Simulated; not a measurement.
Zr on the Al site + N vacancy (Zr_Al+V_N) in wurtzite AlN (start: the Al site; N 1.91 Å away, along c; 96-site cell, 2×2×2 shifted sampling). The numbers are results of PBE, PAW (plane waves to 420 eV), not measurements. Total energies of the localised charge states, counted from that of charge +2, and their image corrections (point charge with alignment); the host's valence-band maximum lies at 6.942 eV on the cells' energy zero and its gap is 4.03 eV.

| charge | moment (μB) | E − E(first) (eV) | correction (eV) |
|---|---|---|---|
| +2 | not spin-polarised | 0.000 | 1.150 |
| +1 | 1.0 | 9.590 | 0.363 |
| 0 | 2.0 | 19.256 | 0.000 |
| −1 | 1.0 | 29.506 | 0.060 |

Problem. Derive the transition levels above the valence-band maximum and say which of them are thermodynamic.

Solution. A level is the Fermi energy at which two charges have equal formation energy: ε(q/q′) = [E(q′) + corr(q′) − E(q) − corr(q)] / (q − q′) − E_VBM.
ε(+2/+1) = [(9.590 + 0.363) − (0.000 + 1.150)] / 1 − 6.942 = 1.86 eV
ε(+1/0) = [(19.256 + 0.000) − (9.590 + 0.363)] / 1 − 6.942 = 2.36 eV
ε(0/−1) = [(29.506 + 0.060) − (19.256 + 0.000)] / 1 − 6.942 = 3.37 eV
Thermodynamic levels at least 0.1 eV inside the gap: (+2/+1) at 1.86 eV; (+1/0) at 2.36 eV; (0/−1) at 3.37 eV. Corrections reach 1.15 eV, so the outer levels may be off by several tenths of an eV. Charges with a result: +2, +1, 0, −1. Others weren't obtained, and one of them could lie lower, also by skipping a charge. The geometries come from one start. Flagged in the runs: a host whose relaxation on this sampling wasn't shown to rest, a strain field that reaches the edge of the cell.
